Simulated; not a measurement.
# Point defect B_Si in TiSi2 (Fddd)

Method: PBE, PAW (plane waves to 420 eV). Details: 48-site cell; 4×5×4 shifted k-points; start: the Si site; no Hubbard U; finite-size errors of tenths of an eV; the relaxation kept the symmetry of the starting site; flagged in the runs: a host that isn't quite at rest in this cell.

Neighbours after relaxation, in Å: of the B atom: Si 2.36, Si 2.36, Ti 2.50, Ti 2.50, Si 2.57.

Formation energies E_f are those of the neutral cell. Chemical conditions: Si-rich (Δμ(Si) = 0.00 eV, Δμ(B) = -0.76 eV, bounded by TiB2 (P6/mmm); only phases computed here count, gases as isolated molecules at 0 K); Ti-rich (Δμ(Si) = -0.13 eV, Δμ(B) = -0.89 eV, bounded by TiSi (Pnma), TiB2 (P6/mmm); only phases computed here count, gases as isolated molecules at 0 K). Reference phases: B: alpha boron, Si: silicon.

```
charge         moment (μB)  largest move off a lattice site (Å)  E_f, Si-rich (eV)  E_f, Ti-rich (eV)
------  ------------------  -----------------------------------  -----------------  -----------------
0       not spin-polarised                                 0.17               2.55               2.55
```

Flagged in the runs: a host that isn't quite at rest in this cell.

All states together cost about 30 core-minutes (a rough figure).
